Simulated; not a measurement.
```xyz
20
Lattice="3.8578 0.0000 0.0000 -1.9289 3.3409 0.0000 0.0000 0.0000 31.7167" Properties=species:S:1:pos:R:3 pbc="T T T"
Si     0.0000     0.0000    -0.0081
Si     0.0000     0.0000     2.3773
Si     0.0000     4.4546     3.1719
Si     0.0000     4.4546     5.5362
Si     0.0000     2.2273     6.3313
Si     0.0000     2.2273     8.7150
Si     0.0000     4.4546     9.5136
Si     0.0000     4.4546    11.8952
Si     0.0000     2.2273    12.6938
Si     0.0000     2.2273    15.0775
Si     0.0000     4.4546    15.8725
Si     0.0000     4.4546    18.2368
Si     0.0000     0.0000    19.0315
Si     0.0000     0.0000    21.4168
Si     0.0000     4.4546    22.2114
Si     0.0000     4.4546    24.5755
Si     0.0000     2.2273    25.3700
Si     0.0000     2.2273    27.7554
Si     0.0000     4.4546    28.5499
Si     0.0000     4.4546    30.9140
```

Calculation: PBE (plane waves to 420 eV, PAW). No spin–orbit coupling; PBE gaps are too small against experiment. Its k-point mesh 9×9×2, Fermi–Dirac width 0.01 eV.

**Question.** Which polytype is this, and how does it compare with the cubic form?

**Answer.** Si 10H (hchhhchchc), stacking ACBCBCACBC, hexagonality 60 %, space group P-6m2 (a stacking that need not occur in nature); +5.1 meV/atom against 3C, layer spacing over a = 0.8222 (ideal 0.8165).
